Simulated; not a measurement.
# A computed series for hypothetical R-3m LuAgTe2: element substitutions

The reference is LuAgTe2 (space group R-3m, No. 166; a = 4.3209 Å, c = 21.0728 Å (hexagonal axes); a hypothetical phase, not in the database extracts checked).

Each row replaces one element on all its sites; cell and atoms are relaxed.

Calculations: r2SCAN, PAW, 500 eV (no SOC).

| case | band gap | lattice parameter a | c/a ratio |
|---|---|---|---|
| base | 1.09 eV | 4.321 Å | 4.877 |
| Te → Ga | zero | 4.318 Å | … |
| Lu → Y | 1.18 eV | … | … |
| Ag → Pd | zero | 4.285 Å | 4.565 |

Some entries are withheld; estimate them.


- Te → Ga, c/a ratio: 3.348
- Lu → Y, lattice parameter a: 4.395 Å
- Lu → Y, c/a ratio: 4.786

Spin-orbit coupling, missing from the scalar runs, can matter with Te. No phonon test of stability was made. As relaxed here, LuGa2Ag, YAgTe2 and LuPdTe2 are hypothetical phases, not in the database extracts checked. The final runs are not spin-polarised. An odd electron count without spin: LuPdTe2. LuGa2Ag changed shape or symmetry markedly on relaxing and may have left the parent's structure type. LuPdTe2 has a high density of states at the Fermi level and may be magnetic at this level.
